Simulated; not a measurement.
Consider this model of liquid or glassy (it is in mid-quench) In₈Ga₈Zn₈O₃₂. The frame is taken from the quench, at a set temperature of 1667 K (mean kinetic temperature of the ramp that ends there 1992 K), run with the CHGNet potential and a short-range wall. O atoms were pushed apart under 1.9 Å during the dynamics, to hinder bonds among them. The volume is set by the preparation, not predicted. It is a model cell: composition and starting density were chosen by hand, and all elements were melted together. The stretch lasted under a few ps.

```yaml
crystal:
  lattice:
    - [9.13306, 0.00000, 0.00000]
    - [0.00000, 9.13306, 0.00000]
    - [0.00000, 0.00000, 9.13306]
  atoms:
    - { symbol: In, position: [0.30603, 0.46680, 0.02546] }
    - { symbol: In, position: [0.04947, 0.24185, 0.32317] }
    - { symbol: In, position: [0.46345, 0.76390, 0.40300] }
    - { symbol: In, position: [0.37207, 0.11372, 0.99665] }
    - { symbol: In, position: [0.11317, 0.72648, 0.82563] }
    - { symbol: In, position: [0.00239, 0.17497, 0.95209] }
    - { symbol: In, position: [0.70017, 0.24242, 0.08604] }
    - { symbol: In, position: [0.93705, 0.40060, 0.66659] }
    - { symbol: Ga, position: [0.52606, 0.65663, 0.77394] }
    - { symbol: Ga, position: [0.17683, 0.88579, 0.14206] }
    - { symbol: Ga, position: [0.10708, 0.91867, 0.52097] }
    - { symbol: Ga, position: [0.62252, 0.65025, 0.14430] }
    - { symbol: Ga, position: [0.22010, 0.16491, 0.63672] }
    - { symbol: Ga, position: [0.99847, 0.58306, 0.16211] }
    - { symbol: Ga, position: [0.78536, 0.11501, 0.45650] }
    - { symbol: Ga, position: [0.48560, 0.09587, 0.29043] }
    - { symbol: Zn, position: [0.59320, 0.31089, 0.75557] }
    - { symbol: Zn, position: [0.77801, 0.61173, 0.87639] }
    - { symbol: Zn, position: [0.85334, 0.87462, 0.29717] }
    - { symbol: Zn, position: [0.47493, 0.03052, 0.67791] }
    - { symbol: Zn, position: [0.79263, 0.79664, 0.62322] }
    - { symbol: Zn, position: [0.29803, 0.55815, 0.58364] }
    - { symbol: Zn, position: [0.62200, 0.46445, 0.39087] }
    - { symbol: Zn, position: [0.71778, 0.93978, 0.02789] }
    - { symbol: O, position: [0.10455, 0.49820, 0.30357] }
    - { symbol: O, position: [0.30683, 0.60284, 0.37451] }
    - { symbol: O, position: [0.89313, 0.02885, 0.10149] }
    - { symbol: O, position: [0.15146, 0.62395, 0.01449] }
    - { symbol: O, position: [0.43305, 0.62992, 0.19064] }
    - { symbol: O, position: [0.12824, 0.03444, 0.35377] }
    - { symbol: O, position: [0.57597, 0.12177, 0.49940] }
    - { symbol: O, position: [0.10676, 0.74249, 0.58599] }
    - { symbol: O, position: [0.39809, 0.20444, 0.77341] }
    - { symbol: O, position: [0.60923, 0.08788, 0.92099] }
    - { symbol: O, position: [0.68417, 0.71960, 0.38068] }
    - { symbol: O, position: [0.94881, 0.33622, 0.13898] }
    - { symbol: O, position: [0.68172, 0.45693, 0.19452] }
    - { symbol: O, position: [0.49542, 0.27210, 0.14623] }
    - { symbol: O, position: [0.29721, 0.95698, 0.58126] }
    - { symbol: O, position: [0.63705, 0.77160, 0.93354] }
    - { symbol: O, position: [0.05290, 0.78222, 0.24597] }
    - { symbol: O, position: [0.69735, 0.07179, 0.26992] }
    - { symbol: O, position: [0.32443, 0.67300, 0.77578] }
    - { symbol: O, position: [0.52088, 0.50296, 0.93383] }
    - { symbol: O, position: [0.14635, 0.37963, 0.64022] }
    - { symbol: O, position: [0.91565, 0.25990, 0.50716] }
    - { symbol: O, position: [0.77104, 0.30211, 0.83811] }
    - { symbol: O, position: [0.88430, 0.93251, 0.50511] }
    - { symbol: O, position: [0.16136, 0.93304, 0.94387] }
    - { symbol: O, position: [0.05444, 0.10192, 0.74015] }
    - { symbol: O, position: [0.20073, 0.26644, 0.02102] }
    - { symbol: O, position: [0.84378, 0.60284, 0.67772] }
    - { symbol: O, position: [0.57516, 0.78843, 0.60999] }
    - { symbol: O, position: [0.51331, 0.44740, 0.56703] }
    - { symbol: O, position: [0.84450, 0.67045, 0.06756] }
    - { symbol: O, position: [0.41272, 0.94515, 0.17407] }
```

Computed with PBE, scalar-relativistic without spin-orbit coupling (plane waves to 420 eV, PAW). Sampling: the zone centre alone; Fermi-Dirac width 0.1 eV; no spin polarisation.

Task: What static pressure (without the ions' kinetic part) does the frame have on this sampling and cutoff?

Result: 1.70 GPa

Task: What forces act on the atoms?

Result: 
| atom | Fx | Fy | Fz |
|---|---|---|---|
| In1 | 2.29 | 0.40 | 0.58 |
| In2 | 0.86 | 2.46 | -1.59 |
| In3 | -0.41 | 0.73 | 0.41 |
| In4 | 0.85 | -0.14 | -1.33 |
| In5 | 0.29 | 1.90 | -1.84 |
| In6 | -0.23 | -0.70 | -0.19 |
| In7 | 3.02 | 1.36 | -0.84 |
| In8 | -1.60 | 0.36 | 2.01 |
| Ga9 | -1.48 | 0.52 | 0.57 |
| Ga10 | 0.34 | 0.37 | -0.26 |
| Ga11 | -0.90 | 0.93 | -1.06 |
| Ga12 | 2.29 | -0.93 | -1.23 |
| Ga13 | -0.09 | 1.66 | 2.25 |
| Ga14 | 0.36 | 0.34 | -0.02 |
| Ga15 | -2.31 | -0.47 | 0.83 |
| Ga16 | 1.71 | 1.31 | 1.31 |
| Zn17 | -2.46 | 0.72 | -1.11 |
| Zn18 | 0.51 | -0.39 | 0.99 |
| Zn19 | 0.30 | -0.99 | -1.12 |
| Zn20 | 1.49 | -1.15 | -0.55 |
| Zn21 | -0.99 | -0.84 | -0.98 |
| Zn22 | -0.72 | -0.86 | 0.22 |
| Zn23 | -0.53 | 0.07 | 0.54 |
| Zn24 | 0.28 | -0.21 | -0.87 |
| O25 | 0.28 | -2.32 | 1.05 |
| O26 | -0.75 | -0.01 | 0.72 |
| O27 | 0.59 | 0.14 | -0.97 |
| O28 | -1.22 | -0.67 | 1.02 |
| O29 | -0.84 | 0.20 | -0.64 |
| O30 | 0.55 | 0.92 | -0.84 |
| O31 | -0.35 | -0.11 | 0.44 |
| O32 | -0.82 | -2.85 | 2.00 |
| O33 | -1.21 | -0.17 | -0.86 |
| O34 | -0.91 | -0.42 | 0.58 |
| O35 | 0.98 | -0.05 | -3.04 |
| O36 | -0.91 | -0.56 | -0.57 |
| O37 | 0.76 | 0.15 | 1.25 |
| O38 | -3.93 | -1.98 | 1.66 |
| O39 | 0.88 | 2.09 | 0.10 |
| O40 | -0.92 | -0.54 | -0.23 |
| O41 | -1.44 | -0.45 | 0.88 |
| O42 | 0.05 | -0.10 | -0.25 |
| O43 | 0.96 | -1.12 | -0.97 |
| O44 | 0.41 | -0.09 | -1.44 |
| O45 | 3.55 | -0.30 | -0.59 |
| O46 | -1.71 | -1.65 | -2.33 |
| O47 | 3.16 | 1.05 | 0.34 |
| O48 | 0.16 | 1.70 | -0.20 |
| O49 | 0.93 | 0.37 | 1.27 |
| O50 | 0.13 | 0.15 | -0.78 |
| O51 | 0.79 | -0.45 | 0.25 |
| O52 | -0.27 | 0.24 | 1.25 |
| O53 | -0.53 | 0.64 | 2.71 |
| O54 | 0.62 | 0.25 | 0.80 |
| O55 | -0.40 | -0.48 | 0.13 |
| O56 | -1.47 | -0.01 | 0.54 |
(forces in eV/Å)
